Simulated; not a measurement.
## Unnamed-code run on TiNi (Pm-3m, 2 atoms in the cell): self-consistent single point

Method: LDA (PW92), PAW files made with PBE (plane waves; the unnamed code).

Input as run:

Unnamed-code input:
```yaml
# TiNi
crystal:
  lattice:
    - [2.960879, 0.000000, 0.000000]
    - [0.000000, 2.960879, 0.000000]
    - [0.000000, 0.000000, 2.960879]
  atoms:
    - { symbol: Ti, position_ang: [1.480439, 1.480439, 1.480439] }
    - { symbol: Ni, position_ang: [0.000000, 0.000000, 0.000000] }
basis:
  ecutwfc: 420.0 eV
kpoints:
  mp_grid: { grid: [9, 9, 9] }
hamiltonian:
  xc: lda
  pseudopotentials: { paw: { folder: ./paw }, kind: paw }
scf:
  occupations: { method: gaussian, width: 0.1 eV }
output:
  forces: true
  eigenvalues: true
  stress: true
```

Log, with long lists cut:

```
Pseudopotentials: kind: paw
Pseudopotential: Ti, paw, valence charge 12
Pseudopotential: Ni, paw, valence charge 18
Crystal: 2 atoms, lattice volume = 25.957 Å³
Basis set: ecut = 420 eV, 485 PW (Γ)
Bands: 19, of which v1, the nominal top of the filled ones, is band 15 counted from 1 (14 counted from 0)
Symmetry: 48 space group operations
Space group: Pm-3m (ITA 221), of the structure as read, at distance tolerance 3.0e-5 Å
k-points: 35 of 729
PAW frozen core: Ti, regenerated for the run's functional, and the local potential with it
PAW frozen core: Ni, regenerated for the run's functional, and the local potential with it
Initial density: superposition of atomic densities (chi_scale 0.1, normalization cell, long waves kept (reshape's long-wave potential 0.00 eV rms))
Initial wavefunctions: pseudopotential atomic-orbital guess
Eigensolver: davidson
Functional: x = slater, c = lda
SCF iter   1: F=—  HF=-8224.781628 eV  |F-HF|=—  |Δ(HF+E_count)|=         —  Δρ=7.06e-2  dr2=1.03e0  ethr=3.10e-3  ⟨swp⟩=3.4  Hψ=2545  notcnv=0
all-band conjugate gradients solve this SCF's bands
preconditioner: auto → none
SCF iter   2: F=—  HF=-8224.563911 eV  |F-HF|=—  |Δ(HF+E_count)|=   2.18e-1  Δρ=4.80e-2  dr2=7.84e-1  ethr=3.10e-3  ⟨swp⟩=2.5  Hψ=1240  notcnv=0  defer=4
SCF iter   3: F=—  HF=-8224.463159 eV  |F-HF|=—  |Δ(HF+E_count)|=   1.01e-1  Δρ=2.92e-2  dr2=2.07e-1  ethr=2.61e-3  ⟨swp⟩=2.0  Hψ=830  notcnv=0  defer=4
SCF iter   4: F=—  HF=-8224.449203 eV  |F-HF|=—  |Δ(HF+E_count)|=   1.40e-2  Δρ=2.11e-3  dr2=5.87e-4  ethr=6.91e-4  ⟨swp⟩=2.1  Hψ=859  notcnv=0  defer=4
SCF iter   5: F=—  HF=-8224.449493 eV  |F-HF|=—  |Δ(HF+E_count)|=   2.90e-4  Δρ=7.24e-4  dr2=1.25e-4  ethr=1.96e-6  ⟨swp⟩=2.0  Hψ=1221  notcnv=0  defer=4
SCF iter   6: F=—  HF=-8224.449483 eV  |F-HF|=—  |Δ(HF+E_count)|=   9.71e-6  Δρ=1.57e-4  dr2=3.51e-6  ethr=4.17e-7  ⟨swp⟩=1.0  Hψ=661  notcnv=0  defer=4
SCF iter   7: F=—  HF=-8224.449495 eV  |F-HF|=—  |Δ(HF+E_count)|=   1.25e-5  Δρ=9.49e-6  dr2=1.70e-8  ethr=3.33e-10  ⟨swp⟩=4.3  Hψ=3286  notcnv=0
SCF iter   8: F=-8224.449495 eV  HF=-8224.449495 eV  |F-HF|=9.31e-10  |Δ(HF+E_count)|=   1.24e-9  Δρ=1.86e-6  dr2=9.54e-10  ethr=5.65e-11  ⟨swp⟩=2.0  Hψ=2245  notcnv=0
SCF 1 converged in 8 iterations: F = -8224.449495 eV  dr2 = 9.54e-10
SCF converged after 8 iterations
Free energy (F): -8224.449495 eV
Harris-Foulkes:  -8224.449495 eV  (|F-HF|=9.31e-10)
Internal energy: -8224.430844 eV  (E = F + TS)
E sigma→0 (E₀):  -8224.440170 eV
Entropy (-TS):   -0.018651 eV (-9.326 meV/atom)
Fermi energy:    16.525463 eV
--- Per-component energies (eV) ---
  E_band       = -440.102929
  E_kinetic    = 623.675722
  E_local      = -3884.588729  (includes V_loc(G=0)·N_el)
  E_nonlocal   = -47.872414
  E_hartree    = 1967.404945
  E_xc         = -228.644902
  E_vxc        = -292.303075  (∫ρ·V_xc dr)
  E_paw        = -2583.874650  (= ΣΔE_a)
  E_vpaw       = -773.825406  (= ΣTr[D̂ρ^β])
  E_aug_tail   = 0.000929  (compensation charges beyond the density's cutoff)
  E_ewald      = -4071.291816
  E_core_change = 0.760072  (= ΣΔE_core)
  E_smearing   = -0.018651  (= −TS)
  E_closure    = -0.000000  (closes the sum)
  Σ components = -8224.449495   (vs F -8224.449495, Δ=0.00e0)
--- Forces (eV/Å), atoms counted from 1 ---
  atom   1  Ti     0.00000000     0.00000000     0.00000000
  atom   2  Ni    -0.00000000    -0.00000000    -0.00000000
  max |Σ_I F_I| component: 4.21e-29 eV/Å
--- Stress (GPa, compression-positive) ---
       -4.352073       0.000000       0.000000
        0.000000      -4.352073       0.000000
        0.000000       0.000000      -4.352073
  P = ⅓ Tr σ = -4.3521 GPa (-43.521 kbar)
  The stress holds the Pulay correction. Without it, at fixed plane waves, as pw.x and ABINIT print it: P = -4.4061 GPa
--- Band table (eV; the first three rows and the last of 35) ---
  k-point 0: bands = ["-86.2871", "-47.1023", "-47.1023", "-47.1023", "-39.9868", "-16.3914", "-16.3914", "-16.3914", "8.5796", "12.4326", "12.4326", "14.4173", "14.4173", "14.4173", "16.9605", "16.9605", "19.2099", "19.2099", "19.2099"]
  k-point 1: bands = ["-86.2870", "-47.1044", "-47.1021", "-47.1021", "-39.9822", "-16.4319", "-16.3885", "-16.3885", "8.8267", "12.5333", "12.5377", "14.4010", "14.4010", "14.4525", "16.8539", "17.0008", "18.8843", "18.8843", "19.1676"]
  k-point 2: bands = ["-86.2867", "-47.1097", "-47.1017", "-47.1017", "-39.9704", "-16.5336", "-16.3812", "-16.3812", "9.5358", "12.7869", "12.8167", "14.3644", "14.3644", "14.5447", "16.5532", "17.0163", "18.2006", "18.2006", "19.0571"]
  k-point 34: bands = ["-86.2843", "-47.1152", "-47.1152", "-47.1152", "-39.8837", "-16.6364", "-16.6361", "-16.6361", "13.4645", "13.5704", "13.5704", "14.1929", "14.2149", "14.2149", "15.3378", "15.3378", "19.5719", "19.5719", "22.9529"]
```

The run converged in 8 iterations.

The starting cell comes from a database of computed structures (which also holds hypothetical and non-ambient phases and stackings), without a prior relaxation at this level. Its lattice was rescaled by a random factor within 2.5 % of one. Spin polarisation is off. With a pressure of about -4 GPa the cell is away from its equilibrium volume at this level. The unnamed code's pressure includes its estimate of the finite-basis (Pulay) stress.
